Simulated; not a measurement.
Faces of rock-salt AgCl in 1x1 cells, as slabs relaxed from ideal cuts; for each face the lowest of the symmetric, stoichiometric cuts and spin starts that were computed. The slabs keep the symmetry of their cuts; real faces may buckle, or reconstruct in larger cells. No spin-orbit coupling, no Hubbard U.

These are PBE (plane waves to 420 eV, PAW) values and carry that method's errors.

```
face                          cell area (Å²)  outermost plane spacing of the ideal cut (Å)  γ unrelaxed (J/m²)  γ relaxed (J/m²)  ionisation potential, top face (eV)
----------------------------  --------------  --------------------------------------------  ------------------  ----------------  -----------------------------------
(100)                                  15.74                                          2.80                0.14                 ?                                 5.50
(110)                                  22.25                                          1.98                0.31                 ?                                 5.69
(210)                                  35.19                                          1.25                0.24              0.18                                 5.63
```

Problem. Complete the blanks.

Solution. 
- (100), γ relaxed (J/m²): 0.13
- (110), γ relaxed (J/m²): 0.27
